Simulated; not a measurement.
The parent structure is Ti in the hcp (Mg type) structure (space group P6_3/mmc, No. 194; a = 2.9398 Å, c = 4.6540 Å; relaxed with 0.1 eV smearing).

(Cell as relaxed with PBE.)

Levels (PAW): PBE (420 eV, no SOC); PBEsol (420 eV, no spin-orbit coupling).

Each level relaxes its own structure.

```csv
base,PBE,PBEsol
volume per atom,17.42 Å³,16.74 Å³
lattice parameter a,2.940 Å,2.902 Å
band gap,zero,zero
```

The change: an isotropic linear strain of +0.13 %; the atoms relax in the strained cell.

```tsv
quantity	PBE	PBEsol
energy relative to the base (free energy F)	+0.1 meV/atom	(withheld)
pressure (mean of the normal stresses, compression positive)	-0.43 GPa	(withheld)
band gap	zero	(withheld)
```

Problem. Given the PBE results, estimate those of PBEsol.

Solution. 
- energy relative to the base (free energy F), PBEsol: +0.1 meV/atom
- pressure (mean of the normal stresses, compression positive), PBEsol: -0.46 GPa
- band gap, PBEsol: zero

The two agree on the energy relative to the base and band gap, and nearly agree on the pressure. Neither level is exact; PBEsol is the comparison here, not a measurement.

No phonon test of stability was made. The final runs are not spin-polarised.
